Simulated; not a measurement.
We look at the surface energy of the WC(0001) slab, the mean of its two faces, with the listed reservoirs for the atoms in excess. Reaction: 6 WC (P-6m2) → cell A + C (graphite).

Cell A: a slab of WC (P-6m2) cut along (0001), 11 atoms, hexagonal cell of 2.90 Å (7.3 Å²), symmetry P-6m2, 14.1 Å thick under 16 Å of vacuum, in-plane vectors held at the crystal's; planes from bottom to top: W | C | W | C | W | C | W | C | W | C | W; all atoms within 0.5 Å of the crystal's sites, so no reconstruction; spin state with PBE: run without spin, k-point mesh 12×12×1.
```yaml
crystal:
  lattice:
    - [2.90223, 0.00000, 0.00000]
    - [-1.45111, 2.51340, 0.00000]
    - [0.00000, 0.00000, 30.21691]
  atoms:
    - { symbol: W, position: [0.00000, 0.00000, 0.26672] }
    - { symbol: C, position: [0.33333, 0.66667, 0.31172] }
    - { symbol: W, position: [0.00000, 0.00000, 0.35938] }
    - { symbol: C, position: [0.33333, 0.66667, 0.40604] }
    - { symbol: W, position: [0.00000, 0.00000, 0.45319] }
    - { symbol: C, position: [0.33333, 0.66667, 0.50000] }
    - { symbol: W, position: [0.00000, 0.00000, 0.54681] }
    - { symbol: C, position: [0.33333, 0.66667, 0.59396] }
    - { symbol: W, position: [0.00000, 0.00000, 0.64062] }
    - { symbol: C, position: [0.33333, 0.66667, 0.68828] }
    - { symbol: W, position: [0.00000, 0.00000, 0.73328] }
```

Reference: C (graphite, P6₃/mmc), 4 atoms in the cell, k-point mesh 18×18×6 on the run's own vectors. Conventional cell: a = b = 2.465 Å, c = 6.742 Å, α = β = 90.00°, γ = 120.00°.

Reference: WC (P-6m2), 2 atoms in the cell, a perfect crystal on lattice vectors that match the other cells'; spin state with PBE: run without spin, k-point mesh 12×12×10 on the run's own vectors.

Computed with an electronic-structure code (plane waves, PAW), the program's default PAW set, cutoff 420 eV, 500 eV for r2SCAN. The structures are at rest with PBE+D3(BJ), within the held lattices; other levels are single points on them. Neutral cells; Fermi-Dirac smearing of at most 0.05 eV in the solids, energies taken to zero width. The lattices are those relaxed with PBE+D3(BJ), so at other levels the solids can be strained, which adds to the spread. A dispersion term (D3(BJ), or D4 for r2SCAN) was computed beside these levels and is taken off wherever the name lacks it. Nuclei at rest; no vibrational terms. The structures are the rest points that the relaxations reached, not proven lowest. Spin-orbit coupling is left out. Values are for these cell sizes.

### Question
Give the value at the level r2SCAN.

### Answer
3.97 J/m², for 6 WC (P-6m2) → cell A + C (graphite).

### Question
List the value at the remaining levels and say how far they part.

### Answer
```tsv
Method	value (J/m²)	less r2SCAN
PBE	3.63	-0.34
r2SCAN+D4	4.29	0.32
```

The levels span 0.66 J/m², from PBE (3.63) to r2SCAN+D4 (4.29).

The program is a quantum-chemistry and plane-wave code.
